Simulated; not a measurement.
```yaml
crystal:
  lattice:
    - [0.00000, 3.14730, 3.17708]
    - [3.14730, 0.00000, 3.17708]
    - [3.14730, 3.14730, 0.00000]
  atoms:
    - { symbol: Mg, position: [0.25000, 0.25000, 0.25000] }
    - { symbol: Mg, position: [0.75000, 0.75000, 0.75000] }
    - { symbol: Si, position: [0.00000, 0.00000, 0.00000] }
```

The numbers are results of r2SCAN with spin-orbit coupling, rigid bands (plane waves, PAW), not measurements. Condition of this run: biaxial stress xx = yy = 1 GPa (compression positive) (the target of the relaxation). Cell: cell and atoms relaxed with r2SCAN, then loaded as said.

**Question.** What conductivity effective mass do dilute holes have at 300 K?

**Answer.** 0.40 (x), 0.40 (y), 0.44 (z) mₑ.

**Question.** Predict the electron conductivity mass (n e² τ/σ) at 300 K, by direction if it differs.

**Answer.** 0.31 (x), 0.31 (y), 0.24 (z) mₑ.

**Question.** And the band gap?

**Answer.** 0.39 eV at this level; semilocal functionals usually fall short of the measured gap.

Rigid bands, one relaxation time for all states, no polarons.
